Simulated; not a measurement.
**Point defects in SnS2**

Take a 27-atom supercell of SnS₂ in the CdI2 type structure (space group P-3m1, No. 164; a = 3.6261 Å, c = 5.5729 Å; layered, stacked along the Cartesian z axis) at its relaxed geometry as the base.

One neutral defect a cell, atoms relaxed at fixed cell.

Calculations: unnamed code, PBEsol-D3(BJ), PAW, cutoff 420 eV, no spin-orbit coupling.

| change | largest displacement of a host atom from its site in the perfect cell | gap of the supercell | total moment of the cell |
|---|---|---|---|
| perfect supercell | – | 1.04 eV | – |
| Cd on a Sn site | 0.07 Å | zero | 1.1 μB |
| P on a S site | 0.12 Å | zero | 0.0 μB |
| Ti on a Sn site | 0.17 Å | 0.47 eV | 0.0 μB |

SnS₂ itself is non-magnetic; for Cd on a Sn site, other magnetic solutions were not ruled out. In so small a cell the defect repeats every few ångströms: this is an ordered compound, not a dilute defect. A case with no gap was solved on a k-mesh chosen for an insulator, which is coarse for it. The starting moments died away for P on a S site, where another magnetic solution may exist, and for Ti on a Sn site, where none is expected to last: Ti⁴⁺ replaces Sn⁴⁺ and has no d electrons.
